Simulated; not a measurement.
The reference is ZnTe in the zinc blende structure (space group F-43m, No. 216; a = 6.066 Å).

Perturbation: Cd replaces 75.0 % of the Zn, ordered in a cell of 8 atoms (starting symmetry P-4m2) and fully relaxed.

The other end (x = 1) is CdTe in the zinc blende structure (space group F-43m, No. 216): 34.16 Å³/atom, gap 0.65 eV.

Levels (PAW): PBEsol (420 eV, spin-orbit coupling left out); PBEsol+SOC (420 eV, noncollinear with spin-orbit coupling).

The geometry is relaxed with PBEsol.

- PBEsol width of the top valence band: 2.12 eV
- PBEsol band gap: 0.72 eV
- PBEsol electron mass: 0.065 mₑ along c, 0.059 mₑ across (at Γ)
- PBEsol valence-band top at Γ: 0.00, 0.00, -0.08 eV

With PBEsol+SOC at the same geometry, the width of the top valence band increases by 0.17 eV, from 2.12 eV to 2.29 eV; the band gap drops by 0.27 eV, from 0.72 eV to 0.45 eV; the electron mass becomes 0.053 mₑ along c, 0.047 mₑ across (at Γ) (PBEsol: 0.065 mₑ along c, 0.059 mₑ across (at Γ)); the valence-band top at Γ (three highest Kramers pairs, from the VBM) goes from 0.00, 0.00, -0.08 eV to 0.00, -0.05, -0.90 eV.

Single points use the geometry relaxed with PBEsol. The spin-orbit shifts are approximate. These are small ordered cells, not random alloys; other orderings at the same x differ. Spin-orbit coupling, missing from the scalar runs, can matter with Te. Effective masses come from finite differences of ±0.01 Å⁻¹. Whether these cells are dynamically stable was not tested.
